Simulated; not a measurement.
Take SnSe$_{2}$ in the 2H-MoS2 type structure (space group P6_3/mmc, No. 194; a hypothetical phase, not in the database extracts checked; layered, stacked along the Cartesian z axis) as the base.

```xyz
6
Lattice="3.8335 0.0000 0.0000 -1.9167 3.3199 0.0000 0.0000 0.0000 11.5066" Properties=species:S:1:pos:R:3 pbc="T T T"
Sn     0.0000     2.2132     2.8766
Sn     1.9167     1.1066     8.6299
Se     0.0000     2.2132     6.8919
Se     1.9167     1.1066     1.1386
Se     1.9167     1.1066     4.6147
Se     0.0000     2.2132    10.3680
```

The other end (x = 1) is PbSe2 (space group P6_3/mmc, No. 194; a hypothetical phase, not in the database extracts checked): 26.20 Å³/atom, gap zero; this end may not be an ambient phase.

Computed with PBE-D3(BJ) (PAW, no SOC).

Before the change:

- Volume per atom: 24.41 Å³

Modification: Pb replaces 50.0 % of the Sn, ordered in a cell of 12 atoms (starting symmetry P-3m1) and fully relaxed.

Tabulated Pauling electronegativity and covalent radius: Sn 1.96, 1.39 Å; Pb 2.33, 1.46 Å.

Starting cell:

```yaml
crystal:
  lattice:
    - [-1.93993, -3.36006, 0.00000]
    - [-1.93993, 3.36006, 0.00000]
    - [0.00000, 0.00000, -23.29177]
  atoms:
    - { symbol: Sn, position: [0.66667, 0.33333, 0.87500] }
    - { symbol: Pb, position: [0.66667, 0.33333, 0.37500] }
    - { symbol: Pb, position: [0.33333, 0.66667, 0.62500] }
    - { symbol: Sn, position: [0.33333, 0.66667, 0.12500] }
    - { symbol: Se, position: [0.66667, 0.33333, 0.70052] }
    - { symbol: Se, position: [0.66667, 0.33333, 0.20052] }
    - { symbol: Se, position: [0.33333, 0.66667, 0.95052] }
    - { symbol: Se, position: [0.33333, 0.66667, 0.45052] }
    - { symbol: Se, position: [0.33333, 0.66667, 0.79948] }
    - { symbol: Se, position: [0.33333, 0.66667, 0.29948] }
    - { symbol: Se, position: [0.66667, 0.33333, 0.54948] }
    - { symbol: Se, position: [0.66667, 0.33333, 0.04948] }
```

What happens to the volume per atom and mean first-shell distances?

The volume per atom grows by 0.855 Å³ to 25.26 Å³; the mean first-shell distances is Sn–Se 2.838 Å (end compound 2.814 Å), Pb–Se 2.937 Å (end compound 2.944 Å).

Each cell is one ordered arrangement of few atoms, which overstates ordering effects compared with a random alloy. Stability against distortions was not tested. All final runs are without spin polarisation.
